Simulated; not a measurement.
Cell and atoms of amorphous In9Ga9Zn9O36H2: The frame is taken from the quench, at a set temperature of 300 K (mean kinetic temperature of the stretch 399 K), run with the CHGNet potential and a short-range wall. O atoms were pushed apart under 1.9 Å during the dynamics, to hinder bonds among them. The volume is set by the preparation, not predicted. It is a model cell: composition and starting density were chosen by hand, and all elements were melted together. Formal charges leave 2 electrons over. The stretch lasted under a few ps.

```yaml
crystal:
  lattice:
    - [9.30303, 0.00000, 0.00000]
    - [0.00000, 9.30303, 0.00000]
    - [0.00000, 0.00000, 9.30303]
  atoms:
    - { symbol: In, position: [0.09922, 0.61138, 0.12806] }
    - { symbol: In, position: [0.40624, 0.62448, 0.40755] }
    - { symbol: In, position: [0.73162, 0.45810, 0.57488] }
    - { symbol: In, position: [0.24938, 0.72691, 0.82860] }
    - { symbol: In, position: [0.14511, 0.06057, 0.61524] }
    - { symbol: In, position: [0.76018, 0.74233, 0.24453] }
    - { symbol: In, position: [0.99306, 0.26624, 0.03253] }
    - { symbol: In, position: [0.49170, 0.91351, 0.02295] }
    - { symbol: In, position: [0.49014, 0.97915, 0.40999] }
    - { symbol: Ga, position: [0.32562, 0.37312, 0.97659] }
    - { symbol: Ga, position: [0.99734, 0.31605, 0.73006] }
    - { symbol: Ga, position: [0.42309, 0.12019, 0.76542] }
    - { symbol: Ga, position: [0.83430, 0.84532, 0.52494] }
    - { symbol: Ga, position: [0.24461, 0.05411, 0.16753] }
    - { symbol: Ga, position: [0.34099, 0.41538, 0.62583] }
    - { symbol: Ga, position: [0.60697, 0.73260, 0.69967] }
    - { symbol: Ga, position: [0.88160, 0.59805, 0.90328] }
    - { symbol: Ga, position: [0.64585, 0.27551, 0.95354] }
    - { symbol: Zn, position: [0.06201, 0.61759, 0.52246] }
    - { symbol: Zn, position: [0.54611, 0.59217, 0.03105] }
    - { symbol: Zn, position: [0.09834, 0.84368, 0.34825] }
    - { symbol: Zn, position: [0.11251, 0.30013, 0.41019] }
    - { symbol: Zn, position: [0.88873, 0.10656, 0.29890] }
    - { symbol: Zn, position: [0.50059, 0.29864, 0.28837] }
    - { symbol: Zn, position: [0.02790, 0.94006, 0.99115] }
    - { symbol: Zn, position: [0.80545, 0.41075, 0.22448] }
    - { symbol: Zn, position: [0.79201, 0.08261, 0.73667] }
    - { symbol: O, position: [0.68422, 0.34049, 0.37840] }
    - { symbol: O, position: [0.19696, 0.65619, 0.34228] }
    - { symbol: O, position: [0.02479, 0.06935, 0.14976] }
    - { symbol: O, position: [0.76788, 0.61919, 0.74316] }
    - { symbol: O, position: [0.30396, 0.96529, 0.74469] }
    - { symbol: O, position: [0.81023, 0.65792, 0.44702] }
    - { symbol: O, position: [0.51638, 0.37355, 0.07304] }
    - { symbol: O, position: [0.26676, 0.89839, 0.04079] }
    - { symbol: O, position: [0.03327, 0.83679, 0.56600] }
    - { symbol: O, position: [0.71928, 0.89439, 0.68151] }
    - { symbol: O, position: [0.96045, 0.43241, 0.57476] }
    - { symbol: O, position: [0.26698, 0.55297, 0.00434] }
    - { symbol: O, position: [0.50727, 0.78900, 0.51890] }
    - { symbol: O, position: [0.52479, 0.69969, 0.20807] }
    - { symbol: O, position: [0.02269, 0.73993, 0.90301] }
    - { symbol: O, position: [0.51821, 0.53823, 0.61257] }
    - { symbol: O, position: [0.51887, 0.13957, 0.57933] }
    - { symbol: O, position: [0.22152, 0.21410, 0.04237] }
    - { symbol: O, position: [0.78260, 0.23106, 0.09317] }
    - { symbol: O, position: [0.24606, 0.02192, 0.37326] }
    - { symbol: O, position: [0.99136, 0.12667, 0.82224] }
    - { symbol: O, position: [0.77333, 0.56845, 0.06843] }
    - { symbol: O, position: [0.97964, 0.78696, 0.18904] }
    - { symbol: O, position: [0.75130, 0.29169, 0.76769] }
    - { symbol: O, position: [0.33450, 0.39303, 0.40012] }
    - { symbol: O, position: [0.01607, 0.41552, 0.21272] }
    - { symbol: O, position: [0.56665, 0.09505, 0.89582] }
    - { symbol: O, position: [0.99282, 0.14359, 0.47910] }
    - { symbol: O, position: [0.72220, 0.87278, 0.05022] }
    - { symbol: O, position: [0.74598, 0.95358, 0.36307] }
    - { symbol: O, position: [0.41810, 0.32840, 0.80262] }
    - { symbol: O, position: [0.48950, 0.73558, 0.86923] }
    - { symbol: O, position: [0.24033, 0.60039, 0.64643] }
    - { symbol: O, position: [0.19339, 0.27271, 0.65174] }
    - { symbol: O, position: [0.46295, 0.08162, 0.21686] }
    - { symbol: O, position: [0.99454, 0.43341, 0.88986] }
    - { symbol: H, position: [0.59840, 0.19883, 0.53752] }
    - { symbol: H, position: [0.78071, 0.96123, 0.06198] }
```

The numbers are results of PBE, scalar-relativistic without spin-orbit coupling (plane waves to 420 eV, PAW), not measurements. Sampling: the zone centre alone; Fermi-Dirac width 0.02 eV; no spin polarisation.

Question: What static pressure (without the ions' kinetic part) does the frame have on this sampling and cutoff?

Answer: 2.47 GPa

Question: Give the DFT forces beside those of the CHGNet potential, and the mean absolute difference of the components.

Answer: 
```
atom     Fx     Fy     Fz  Fx CHGNet  Fy CHGNet  Fz CHGNet
----  -----  -----  -----  ---------  ---------  ---------
In1    0.09   0.02   1.50      -0.07       0.08       1.13
In2    0.55  -0.18  -0.41       0.51      -0.25      -0.51
In3    0.06  -0.06   0.04      -0.04      -0.17      -0.04
In4    0.31   0.43   0.06       0.29       0.41       0.12
In5   -0.30  -2.83  -0.43      -0.27      -2.21      -0.51
In6   -0.97   0.36  -1.33      -0.97       0.25      -1.23
In7    1.15  -0.89   0.48       1.05      -0.78       0.41
In8    1.39   0.18   0.87       1.20       0.09       0.70
In9    0.19  -0.24   0.35       0.18      -0.23       0.21
Ga10   0.77  -1.79   0.46       0.63      -1.75       0.26
Ga11  -0.06   0.21  -0.89       0.00       0.09      -0.66
Ga12   0.39   1.02  -0.51       0.28       0.87      -0.52
Ga13  -0.23   0.27   0.13      -0.30       0.21       0.11
Ga14   0.49   0.92   1.09       0.46       0.72       0.85
Ga15   0.46   0.79  -0.01       0.35       0.56      -0.03
Ga16  -1.71  -0.86  -0.01      -1.30      -0.72      -0.06
Ga17  -0.95   0.60  -1.10      -0.90       0.45      -0.70
Ga18   0.33  -0.54  -0.88       0.40      -0.39      -0.80
Zn19   0.02  -0.42   0.42       0.09      -0.40       0.33
Zn20   0.17  -0.24   0.09       0.35      -0.08       0.10
Zn21   0.89   1.12   0.66       0.85       0.92       0.67
Zn22   0.31   1.29  -0.32       0.34       1.08      -0.22
Zn23  -1.22  -0.71   0.82      -0.92      -0.63       0.80
Zn24  -0.47  -0.19  -0.31      -0.35      -0.13      -0.19
Zn25  -0.06  -1.59  -0.49      -0.11      -1.28      -0.43
Zn26  -0.53   0.11   0.20      -0.49       0.20       0.17
Zn27  -0.68  -0.18   0.50      -0.61      -0.07       0.40
O28    0.12   0.10   0.29      -0.06      -0.02       0.31
O29   -0.77   0.13  -0.17      -0.73       0.20      -0.09
O30    0.37  -0.27   0.16       0.40      -0.21       0.14
O31   -0.01  -0.40   0.29      -0.04      -0.27       0.20
O32   -0.29   0.08  -0.39      -0.29       0.00      -0.21
O33    0.25  -0.06   0.09       0.23       0.12       0.16
O34   -0.74   0.77  -0.07      -0.66       0.47      -0.12
O35   -0.43  -0.39   0.03      -0.44      -0.22       0.16
O36   -0.18   0.50  -0.65      -0.31       0.34      -0.60
O37    1.34   1.95  -0.12       1.13       1.54      -0.15
O38    0.14   0.24  -0.83       0.25       0.28      -0.73
O39    0.70   0.95  -0.71       0.61       0.94      -0.71
O40   -0.13   0.76   0.08      -0.05       0.67       0.32
O41    0.07   0.30   0.67      -0.01       0.34       0.47
O42    1.17   0.77   0.22       0.92       0.48       0.10
O43    0.16  -0.88  -0.56      -0.02      -0.70      -0.38
O44    0.20  -0.01  -1.00       0.18       0.00      -0.76
O45    0.80   1.37  -0.57       0.88       1.15      -0.46
O46   -0.29  -0.13   0.36      -0.43      -0.18       0.33
O47   -0.63  -1.01   0.46      -0.48      -0.94       0.34
O48   -0.18  -0.66  -0.51      -0.01      -0.52      -0.29
O49   -0.53  -0.26   0.55      -0.35      -0.13       0.39
O50   -0.21   0.25   0.27      -0.27       0.31       0.12
O51   -0.02  -0.11  -0.14      -0.10      -0.16      -0.07
O52    0.00  -0.48   0.82      -0.16      -0.47       0.81
O53    0.26  -0.54   0.74       0.31      -0.56       0.71
O54    0.25  -0.59   0.50       0.24      -0.46       0.47
O55   -1.11   0.46  -0.59      -0.83       0.41      -0.52
O56    0.23   0.67  -0.14       0.27       0.68      -0.04
O57    0.42  -0.09   0.60       0.23      -0.19       0.55
O58   -0.15  -0.39  -0.15      -0.25      -0.30      -0.05
O59   -0.29  -0.24   0.23      -0.19      -0.23       0.15
O60   -0.15  -0.82  -0.25      -0.03      -0.78      -0.08
O61   -0.10   0.88  -0.02      -0.10       0.82      -0.01
O62    0.07   0.45  -1.18       0.17       0.52      -1.12
O63    0.72   0.52  -0.05       0.65       0.71      -0.23
H64   -0.59  -0.08   0.73      -0.46      -0.09       0.56
H65   -0.86  -0.33   0.01      -0.85      -0.39      -0.03
```
(forces in eV/Å)
Mean absolute difference 0.106 eV/Å against an r.m.s. DFT component of 0.65 eV/Å.
